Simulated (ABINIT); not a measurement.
ABINIT is run on a (001) slab of Hf (cut from a parent of space group no. 194; 4 atoms in the cell), and the run fails. The aim is a self-consistent single point with DFT, PBE, plane waves, norm-conserving pseudopotentials (PseudoDojo nc-sr-05 PBE standard).

Cell that was meant: a = 3.2039 Å, b = 3.2039 Å, c = 17.5676 Å, α = 90.00°, β = 90.00°, γ = 120.00°.

Part of the input:

```
natom 4
ntypat 1
znucl 72
typat 1 1 1
xred
         0.3333333333    0.6666666667    0.2846150000
         0.6666666667    0.3333333333    0.4282030000
```

Output, abridged:

```
             HAVE_OS_LINUX         HAVE_TIMER_ABINIT
 ++++++++++++++++++++++++++++++++++++++++++++++++++++++++++++++++++++++++++++++

 Netcdf library supports MPI-IO
-instrng: 32 lines of input have been read from file run.abi

 For atom type 1, psp file is ./Hf.upf

 inpspheads: deduce mpsang = 4, n1xccc = 2501.

=======================================================
 invars1m : enter jdtset= 0

--- !WARNING
src_file: m_parser.F90
src_line: 353
message: |
    Attempted to read ndig: 4 integer digits
    from string(1:ndig)= `XRED` to initialize an integer variable
    iomsg: Bad integer for item 1 in list input
...

--- !ERROR
src_file: m_parser.F90
src_line: 2071
mpi_rank: 0
message: |
    An error occurred reading data for keyword ` TYPAT`,
    looking for 4 elements.
    There is a problem with the input string:
     XRED 0.3333333333 0.6666666667 0.2846150000 0.6666666667 0.3333333333 0.4282030000 0.3333333333 0.6666666667 0.5717970000 0.6666666667 0.3333333333 0.7153850000 ECUT 58 RY OCCOPT 3 TSMEAR 0.1 EV NBAND 31 KPTOPT 1 NGKPT 6 6 1 NSHIFTK 1 SHIFTK 0 [...]
    Maybe a disagreement between the declared dimension of the array,
    and the number of items provided.
    Action: correct your input file and especially the keyword:  TYPAT
...

 abinit_abort: decision taken to exit. Check above messages for more info
Abort(13) on node 0 (rank 0 in comm 0): application called MPI_Abort(MPI_COMM_WORLD, 13) - process 0

--- !ERROR
src_file: m_parser.F90
src_line: 2071
mpi_rank: 0
message: |
    An error occurred reading data for keyword ` TYPAT`,
    looking for 4 elements.
    There is a problem with the input string:
     XRED 0.3333333333 0.6666666667 0.2846150000 0.6666666667 0.3333333333 0.4282030000 0.3333333333 0.6666666667 0.5717970000 0.6666666667 0.3333333333 0.7153850000 ECUT 58 RY OCCOPT 3 TSMEAR 0.1 EV NBAND 31 KPTOPT 1 NGKPT 6 6 1 NSHIFTK 1 SHIFTK 0 [...]
    Maybe a disagreement between the declared dimension of the array,
    and the number of items provided.
    Action: correct your input file and especially the keyword:  TYPAT
...
```

Problem. From the messages shown, name the fault and mend the input.

Solution. The fault is a list of atom types shorter than the atom count. Every atom needs a type. To fix it, complete the list. The program stopped before any SCF iteration.

An input that runs soundly differs in these lines (not the only fix; some lines may just follow from the change or write a value another way):
```diff
-typat 1 1 1
+typat 1 1 1 1
```

With that input, the run converged in 17 iterations: free energy E − TS -6138.40 eV; Fermi level (on the code's own zero) 4.42 eV; pressure averaged over the cell with its vacuum -2.00 GPa; largest force (vector length) 0.817 eV/Å (DFT, PBE, plane waves, norm-conserving pseudopotentials (PseudoDojo nc-sr-05 PBE standard)).

On the sound input: the starting cell comes from a database of computed structures (which also holds hypothetical and non-ambient phases and stackings), without a prior relaxation at this level. The slab is cut from that crystal, and its faces are unrelaxed. Its lattice was rescaled in the plane by a random factor within 2.5 % of one.
